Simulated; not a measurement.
Al (fcc), Σ27 (115) [1-10] symmetric tilt. One Si atom replaces one Al atom in a bicrystal of 44 atoms (one solute to 42 Å² of one boundary, a high coverage); atoms relaxed, cell held. Energies count from the site farthest from both boundaries, which lies only 4.1 Å away; negative means that the solute is drawn to the site. The cell is neutral. k-points: Γ-centred 2×11×2 mesh; occupations: Fermi-Dirac, 0.10 eV; spin polarisation not allowed. No spin-orbit coupling.

Sites tried, by distance from the nearest boundary plane (Å): 0.14, 0.14, 1.22, 1.22.

Task: Does Si segregate by PBE, and with what energy at each site?

Result: 0.14 Å: 0.03 eV; 0.14 Å: 0.03 eV; 1.22 Å: 0.16 eV; 1.22 Å: 0.16 eV. No site tried binds it by more than 0.05 eV.
